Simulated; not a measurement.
System: BN (model structure, started from the rocksalt type, Fm-3m, No. 225, 2 atoms in the cell). Method: HSE06 form with 20 % exact exchange (PAW).

Settings: plane-wave cutoff 460 eV, 12×12×12 k mesh, Fermi–Dirac smearing 0.01 eV, scalar-relativistic PAW data made under PBE.

Cell (relaxed with PBEsol):

```xyz
2
Lattice="0.0000 1.7413 1.7413 1.7413 0.0000 1.7413 1.7413 1.7413 0.0000" Properties=species:S:1:pos:R:3 pbc="T T T"
N      0.0000     0.0000     0.0000
B      1.7413     1.7413     1.7413
```

Task: Estimate the band gap, smallest direct gap on the k points sampled and direct gap at Γ that the calculation returns.

Result: 
- band gap = 2.04 eV (on the SCF k mesh) (indirect)
- smallest direct gap on the k points sampled = 7.00 eV
- direct gap at Γ = 11.72 eV

Note: the relaxation could raise the start's symmetry but not lower it, so the cell can be a saddle point; cell and atoms aren't relaxed at this level (pressure -2.9 GPa).

The computed numbers hold no vibrational or temperature effects.

The result took very roughly 80 core-seconds.

A model structure was made by putting elements into a prototype or built by hand; it is no filed structure, need not be a known phase, and can be a saddle point held by its symmetry.

The program is a quantum-chemistry and plane-wave code.
